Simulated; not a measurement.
# A computed series for PbTiO3: pressure series

The parent structure is PbTiO$_{3}$ in the cubic perovskite structure (space group Pm-3m, No. 221).

PbTiO3 has the cubic space group Pm-3m (No. 221), the cubic perovskite structure, Pearson symbol cP5. Cell: a = 3.9665 Å, b = 3.9665 Å, c = 3.9665 Å, α = 90.00°, β = 90.00°, γ = 90.00°. Pb on 1a is coordinated by 12 O at 2.805 Å (cuboctahedral). Ti on 1b has 6 O at 1.983 Å (octahedral). O on 3c is coordinated by 2 Ti at 1.983 Å and 4 Pb at 2.805 Å (octahedral). (Neighbours: up to the widest gap in distance over summed covalent radii, below 1.35, at either atom; cation-cation and far metal-metal contacts left out.)

Cell and atoms are relaxed at each pressure.

All numbers come from an electronic-structure code, PBE, PAW, cutoff 420 eV, no spin-orbit coupling, earlier PAW set.

```
P (GPa)  V (Å³/atom)
-------  -----------
-2.00         12.630
-1.00         12.554
0.90          12.418
4.50          12.178
9.00          11.911
15.00         11.597
22.50         11.258
30.00         10.963
```

### Question
Fit a third-order Birch–Murnaghan equation of state.

### Answer
Least squares on P(V) = (3B₀/2)[(V₀/V)^(7/3) − (V₀/V)^(5/3)]·[1 + (3/4)(B₀′ − 4)((V₀/V)^(2/3) − 1)] gives V₀ = 12.48 Å³/atom, B₀ = 173 GPa and B₀′ = 4.4.

Spin-orbit coupling, missing from the scalar runs, can matter with Pb. Load acts through the strain it causes; cell and atoms are relaxed under it. Whether these cells are dynamically stable was not tested. No other phases were tried under pressure. The final runs are not spin-polarised. Many cubic perovskites are stable only at high temperature; tilts and polar distortions were not tested. This is not the structure that PbTiO3 has at room temperature and ambient pressure.
